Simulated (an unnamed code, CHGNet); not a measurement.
How the lattice parameter c of Zr2Si (I4/mcm, No. 140, 6 atoms in the cell; start mp-1278) moves with the method

No measured value is used here.

Problem. Put these levels in order of the lattice parameter c that they give for Zr2Si (I4/mcm, No. 140, 6 atoms in the cell; start mp-1278), smallest first: CHGNet 0.3.0, CHGNet-r²SCAN, PBEsol (unnamed code).

Solution. PBEsol (5.269 Å), CHGNet 0.3.0 (5.514 Å), CHGNet-r²SCAN (5.735 Å)

PBEsol, CHGNet-r²SCAN, CHGNet 0.3.0: the relaxation could not lower the start's symmetry, so the cell can be a saddle point above a distorted one. The unnamed code's density-functional and Hartree–Fock values are scalar-relativistic unless marked +SOC, with PAW data made under PBE.

Machine-learned potentials (CHGNet 0.3.0, CHGNet-r²SCAN) are trained on DFT data: a solid inside that data is no test of them.

A start named mp-… is a Materials Project structure, which need not be a measured phase.
